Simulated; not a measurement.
The reference is Ag$_{3}$SI in the anti-perovskite structure (space group Pm-3m, No. 221; a = 4.869 Å). Axes: x, y, z lie along the cube axes.

Levels (PAW): PBEsol (420 eV, without spin-orbit coupling); HSE06 (420 eV, no spin-orbit coupling).

Its gap is 0.71 eV with PBEsol and 1.83 eV with HSE06.

It is then changed as follows: tensile biaxial strain of 2.10 % in the plane normal to [001], as in epitaxy on a mismatched substrate; the out-of-plane cell vector and the atoms relax.

With PBEsol the gap becomes 0.63 eV.

Task: If the HSE06 correction stayed the same, what would the HSE06 gap be, and what does the HSE06 run give?

Result: A rigid correction of +1.12 eV gives 1.75 eV. The HSE06 run gives 1.75 eV, so the two effects roughly add.

Single points use the geometry relaxed with PBEsol. The hybrid gap comes from the SCF mesh plus the semilocal run's edge points and a few special points and is an upper bound. Spin-orbit coupling, missing from the scalar runs, can matter with I. Stability against distortions was not tested.
